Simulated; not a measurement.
A periodic model of liquid or glassy (it is in mid-quench) Si₃₂O₃₂: The frame is taken from the quench, at a set temperature of 2320 K (mean kinetic temperature of the ramp that ends there 2201 K), run with the CHGNet potential and a short-range wall. O atoms were pushed apart under 1.9 Å during the dynamics, to hinder bonds among them. The volume is set by the preparation, not predicted. It is a model cell: composition and starting density were chosen by hand, and all elements were melted together. Formal charges leave 64 electrons over. Levels lie close to the Fermi energy in this frame, and no moments were tried. The stretch lasted under a few ps.

```xyz
64
Lattice="10.1730 0.0000 0.0000 0.0000 10.1730 0.0000 0.0000 0.0000 10.1730" Properties=species:S:1:pos:R:3 pbc="T T T"
Si     7.1317     7.8503     3.5024
Si     1.8433     0.5400     1.5386
Si     2.1889     7.6211     3.7652
Si     0.7059     2.3790     0.3981
Si     5.8127     8.4580     8.9048
Si     1.0200     8.6400     8.1318
Si     2.6157     4.3554     8.7796
Si     0.3223     5.7046     4.9468
Si     9.1465     9.8052     0.2042
Si     5.9701     1.4570     3.2316
Si     3.7127     0.5007     7.7395
Si     1.3389     9.8933     4.2408
Si     1.4301     0.7972     6.3461
Si     6.5796     4.1664     4.7609
Si     9.9317     2.2975     5.9339
Si    10.0401     3.9410     2.8479
Si     5.4395     9.2556     1.0502
Si     7.5348     3.4782     8.1592
Si     7.9565     8.3731     7.3399
Si     8.2241     6.7287     1.6146
Si     5.7494     5.2743     9.3944
Si     5.0836     6.4523     5.6325
Si     4.6699     3.6911     0.9816
Si     6.8321     4.7714     2.7345
Si     7.5366     4.8442     0.6001
Si     7.8886     5.4600     7.0667
Si     0.7632     6.0209     1.3328
Si     0.1588     6.2464     8.9248
Si     4.0535     3.9398     6.0016
Si     3.5382     2.8880     3.6001
Si     3.5075     9.1290     9.8680
Si     8.9856     9.7016     4.9933
O      0.0223     9.2163     9.2741
O      1.9513     6.4594     2.1371
O      7.0239     2.6723     3.2381
O      0.3703     3.7352     5.7117
O      8.0116     4.4613     5.5743
O      5.1518     6.8010     9.1989
O      5.3529     0.6964     1.9763
O      1.7515     5.7042     9.3981
O      4.7109     1.7737     4.1598
O      2.5244     8.4626     8.6896
O      9.5407     1.6359     0.0479
O      6.0163     5.8944     6.8854
O      8.2785     9.7708     6.4990
O      5.9497     8.1088     2.2425
O      1.0671     3.5692     1.4275
O      5.8428     7.1830     4.5623
O      8.3105     7.1729     6.4369
O      8.7630     5.7317     8.4414
O      2.8311     2.9650     5.1042
O      2.6594     1.7010     2.7957
O      8.7486     2.5074     7.4322
O      9.1440     1.2489     4.7485
O      3.8044     5.5202     5.0158
O      3.4491     0.6475     9.4258
O      1.6924     2.8589     9.1903
O      7.9996     9.1499     3.7917
O      3.2303     4.5127     7.2255
O      5.0806     9.4610     7.8389
O      0.1488     9.9290     1.6139
O      3.8972     3.7284     9.5548
O      0.5353     7.2268     7.6938
O      0.8198     7.5038     4.8707
```

These are PBE, scalar-relativistic without spin-orbit coupling (plane waves to 420 eV, PAW) values and carry that method's errors. Sampling: the zone centre alone; Fermi-Dirac width 0.1 eV; no spin polarisation. One k-point is coarse where levels lie close to the Fermi energy, as here: forces can move by some tenths of an eV/Å on a denser mesh.

### Question
What static pressure (without the ions' kinetic part) does the frame have on this sampling and cutoff?

### Answer
-0.04 GPa

### Question
Give the DFT forces beside those of the CHGNet potential, and the mean absolute difference of the components.

### Answer

```csv
atom,Fx,Fy,Fz,Fx CHGNet,Fy CHGNet,Fz CHGNet
Si1,-2.96,-3.08,-2.32,-2.26,-2.35,-1.34
Si2,-1.43,0.44,0.40,-1.40,0.82,1.18
Si3,0.00,-0.43,-0.03,-0.53,0.10,-0.42
Si4,3.23,-1.93,-2.55,3.09,-0.49,-2.32
Si5,0.61,-1.25,1.16,0.47,-0.82,0.17
Si6,0.63,5.55,-0.92,0.69,2.84,-0.40
Si7,-1.94,-3.41,0.10,-1.76,-2.45,-0.12
Si8,-0.27,-0.41,-0.32,-0.19,-0.36,0.17
Si9,1.10,2.60,2.92,1.88,2.49,2.12
Si10,-0.05,0.09,0.24,0.23,-0.84,0.37
Si11,0.87,1.16,0.28,0.47,-0.22,0.46
Si12,-1.05,-0.30,0.07,0.00,0.08,0.47
Si13,1.45,-2.67,1.36,0.89,-0.97,0.30
Si14,-0.06,-1.42,1.92,0.16,-1.46,0.76
Si15,-3.15,-0.76,1.68,-2.26,-1.19,2.27
Si16,0.24,0.92,-1.27,1.02,0.03,-1.41
Si17,1.35,0.60,2.08,0.82,0.74,2.21
Si18,0.98,-2.03,0.27,1.53,-1.74,-0.90
Si19,-1.35,3.16,2.54,-0.94,2.15,1.78
Si20,1.30,0.65,1.23,1.05,-0.08,0.39
Si21,-0.25,-0.10,-0.17,-0.56,0.38,-0.04
Si22,-2.98,-2.39,2.32,-3.04,-1.61,2.82
Si23,0.26,-0.05,-0.25,-0.28,0.22,-0.97
Si24,0.50,0.69,-2.83,-0.12,0.12,-1.06
Si25,0.42,-1.71,-0.09,0.09,-0.84,-0.13
Si26,-2.08,0.33,-2.93,-1.75,0.82,-2.10
Si27,-5.81,-1.61,-2.08,-3.97,-1.40,-2.11
Si28,-0.86,-0.56,2.89,-0.99,-0.39,1.69
Si29,-0.81,-0.82,-3.23,-0.99,-0.44,-2.74
Si30,-0.88,-2.45,-1.29,-1.08,-1.51,0.06
Si31,-1.82,1.65,2.06,-0.84,1.21,0.29
Si32,2.86,3.00,-0.82,1.31,2.00,-0.36
O33,0.81,-0.75,-1.33,0.27,-0.13,-0.44
O34,3.87,2.91,3.27,3.29,2.45,3.73
O35,0.25,0.71,0.83,0.24,1.18,0.25
O36,0.25,1.27,-0.49,-0.01,2.02,-0.85
O37,-0.40,1.37,0.07,-0.71,1.27,0.77
O38,0.29,1.24,-0.08,0.57,0.90,-0.25
O39,0.70,-2.79,-2.49,0.61,-1.81,-2.18
O40,0.97,-2.08,-1.77,0.65,-1.80,-1.11
O41,1.04,0.13,0.65,0.66,0.24,0.72
O42,1.13,-0.24,0.61,0.42,-0.06,0.24
O43,-1.71,-0.59,-0.53,-1.60,-0.92,-0.39
O44,0.50,0.31,-0.57,1.17,-0.53,-0.37
O45,-0.56,-1.38,0.25,-0.27,-0.59,-0.24
O46,0.02,1.74,-0.90,0.00,1.21,-0.07
O47,-1.53,2.14,1.83,-1.96,1.58,1.96
O48,3.79,3.74,-3.35,3.66,3.17,-3.77
O49,-0.12,-3.93,-1.82,-0.02,-3.50,-1.17
O50,2.81,0.41,1.06,1.96,-0.09,-0.18
O51,1.51,1.95,1.16,1.37,1.61,0.66
O52,-1.47,-0.95,-0.69,-1.68,-1.11,-1.55
O53,0.07,0.27,-1.09,0.11,0.34,-1.36
O54,0.22,1.10,1.28,-0.25,0.59,0.87
O55,1.88,-0.19,1.64,1.88,-0.50,1.26
O56,0.76,-1.62,-1.63,0.39,-1.11,-0.88
O57,-0.97,2.42,-0.69,-1.31,1.56,0.17
O58,-0.44,1.13,1.07,-0.18,1.04,0.96
O59,-2.16,0.64,3.69,-2.13,0.68,3.12
O60,-1.51,1.03,-1.18,-1.19,0.52,-0.24
O61,0.67,-0.33,-0.36,0.96,0.05,-0.47
O62,1.10,1.07,1.68,1.93,0.83,2.01
O63,-0.63,-2.29,-1.42,-0.27,-1.52,-1.36
O64,0.84,-1.87,-1.14,0.69,-2.44,-0.94
```
(forces in eV/Å)
Mean absolute difference 0.510 eV/Å against an r.m.s. DFT component of 1.72 eV/Å.
